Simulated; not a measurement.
## N on the 1x1 (100) surface of rock-salt TiC (cut with top plane C + Ti), one in a 2x1 cell, started at the site 'hollow C-C-Ti-Ti'

Host crystal: rock-salt TiC, a metal or without a clear band gap (PBE).

Level of theory: PBE (plane waves to 420 eV, PAW).

Slab: 17 atoms, 6.6 Å thick at the start under the adsorbate (thin: gaps and levels are the slab's own); k 5x10x1, smearing 0.1 eV, dipole-corrected; 8 atoms held, the rest relaxed; held to the start's symmetry, so lower structures may exist; no spin, no spin-orbit, no U, no dispersion correction. At the end it is bonded to 2 C + 2 Ti. In PBE this state lies 1.18 eV over the lowest of the starts that converged ('bridge C-Ti (span 2.2 Å)', where the adsorbate paired with a surface C atom).

```json
{
 "energy of the end state, in which the adsorbate paired with a surface C atom, against ½ N2(g)": "26.9 kcal/mol",
 "work_function_of_the_top_face": "5.17 eV",
 "change_of_the_work_function": "0.72 eV",
 "change_of_the_step_from_the_bottom_to_the_top_vacuum_level_against_the_clean_slab": "0.72 eV",
 "energy_released_by_relaxation": "2.59 eV",
 "height of the binding atom over the mean of the host atoms within 0.3 Å of the top one": "0.896 Å",
 "largest_move_of_a_host_atom": "0.22 Å",
 "cost": "roughly 8 core-minutes"
}
```

A negative adsorption energy means that the adsorbate is more stable on the surface than in its reference.
